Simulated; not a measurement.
A self-consistent single point of ferromagnetic Co in the double-hcp stacking (ABAC; P6_3/mmc, 4 atoms in the cell), not the ordinary hcp phase with 2 atoms in the cell, with the unnamed code.

Computed with PBEsol, default PAW files made with PBE (plane waves; the unnamed code).

```xyz
4
Lattice="2.4664 0.0000 0.0000 -1.2332 2.1359 0.0000 0.0000 0.0000 8.0745" Properties=species:S:1:pos:R:3 pbc="T T T"
Co     0.0000     0.0000     0.0000
Co     0.0000     0.0000     4.0372
Co     0.0000     1.4240     2.0186
Co     1.2332     0.7120     6.0559
```
Moments meant for the start (each program seeds them in its own way; μB, in the order of the atoms Co Co Co Co): 3.0 3.0 3.0 3.0.

Reference input (self-consistent single point, DFT, PBE, plane waves, default PAW files): basis.ecutwfc = 30.9 Ry; kpoints.mp_grid.grid = 14 14 4; hamiltonian.xc = pbe; hamiltonian.pseudopotentials = {kind: paw} (the program's default PAW files); magnetization.spin_polarized = true; scf.occupations.method = fermi_dirac; scf.occupations.width = 0.0073 Ry. This run's input differs from it in these lines:

Unnamed-code input:
```diff
@@ -15,3 +15,3 @@
 hamiltonian:
-  xc: pbe
+  xc: pbesol
   pseudopotentials: { kind: paw }
```

Output, abridged:

```
SCF iter   1: F=—  HF=-20372.080560 eV  |F-HF|=—  |Δ(HF+E_count)|=         —  Δρ=2.06e-1 (↑2.06e-1 ↓6.73e-2)  dr2=6.61e0  dr2_m=6.50e0  M=7.122 μB ∫|m|=7.399 μB  β_m=0.30  ethr=3.10e-3  ⟨swp⟩=6.4  Hψ=23878  notcnv=0  defer=38
Mixer restart at iter 1: flushing history
all-band conjugate gradients solve this SCF's bands
preconditioner: auto → Kerker (q_TF=auto, 2.950 Å⁻¹)
   [... lines left out ...]
SCF iter  12: F=—  HF=-20371.979315 eV  |F-HF|=—  |Δ(HF+E_count)|=   1.80e-8  Δρ=9.22e-6 (↑8.54e-7 ↓9.22e-6)  dr2=2.72e-8  dr2_m=8.89e-9  M=6.412 μB ∫|m|=6.951 μB  β_m=0.99  ethr=4.18e-11  ⟨swp⟩=1.4  Hψ=7936  notcnv=0  defer=505
SCF iter  13: F=-20371.979315 eV  HF=-20371.979315 eV  |F-HF|=1.01e-9  |Δ(HF+E_count)|=  2.55e-11  Δρ=1.22e-6 (↑1.22e-6 ↓1.05e-6)  dr2=1.42e-9  dr2_m=1.18e-11  M=6.412 μB ∫|m|=6.951 μB  ethr=4.01e-11  ⟨swp⟩=6.8  Hψ=26243  notcnv=0
SCF 1 converged in 13 iterations: F = -20371.979315 eV  dr2 = 1.42e-9
Magnetization: 6.4123 μB (37.2061 up, 30.7939 down)
Absolute magnetization: 6.9530 μB (∫|ρ↑−ρ↓|, with the PAW one-centre terms)
Spin contamination: 0.0932 ħ² per cell (⟨S²⟩ above its minimum at these occupations)
Per-site moments (μB): [1.6564, 1.6564, 1.6742, 1.6742]
Free energy (F): -20371.979315 eV
Internal energy: -20371.851010 eV  (E = F + TS)
E sigma→0 (E₀):  -20371.915163 eV
Entropy (-TS):   -0.128305 eV (-32.076 meV/atom)
Fermi energy:    19.029639 eV
--- Forces (eV/Å), atoms counted from 1 ---
  atom   1  Co    -0.00000000    -0.00000000     0.00000000
   [... zero for the other atoms too ...]
--- Stress (GPa, compression-positive) ---
       -4.182610       0.000000      -0.000000
        0.000000      -4.182610       0.000000
       -0.000000       0.000000      -7.079277
  P = ⅓ Tr σ = -5.1482 GPa (-51.482 kbar)
  The stress holds the Pulay correction. Without it, at fixed plane waves, as pw.x and ABINIT print it: P = -5.3513 GPa
```

The run converged in 13 iterations. Against the reference run the pressure goes from 5.38 to -5.15 GPa and the size of the net moment hardly changes (1.61 to 1.60 μB/atom).

The starting cell comes from a database of computed structures (which also holds hypothetical and non-ambient phases and stackings), without a prior relaxation at this level. Its lattice was rescaled by a random factor within 2.5 % of one. The magnetic order is the one reached from the typed start; others were not searched systematically. With a pressure of about -5 GPa the cell is away from its equilibrium volume at this level. The unnamed code's pressure includes its estimate of the finite-basis (Pulay) stress.
